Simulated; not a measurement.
The reference is VN in the rock salt structure (space group Fm-3m, No. 225; a = 4.1194 Å; ferromagnetic; relaxed with 0.1 eV smearing). Axes: x, y, z lie along the cube axes.

Level of theory: r2SCAN, PAW, 500 eV (without spin-orbit coupling), earlier PAW set.

Modification: tensor shear ε_xz = −1.95 % (engineering shear γ = -0.0390); the atoms relax in the strained cell.

### Question
Predict the new stress.

### Answer
The stress (xx, yy, zz, yz, xz, xy; compression positive) amounts to (1.4, -0.3, 1.4, 0.0, 3.0, 0.0) GPa.

Other magnetic orders, which the real material may have, were not ruled out. Whether these cells are dynamically stable was not tested. Starting moments died away, wholly or in part, for the base; another magnetic solution may exist.
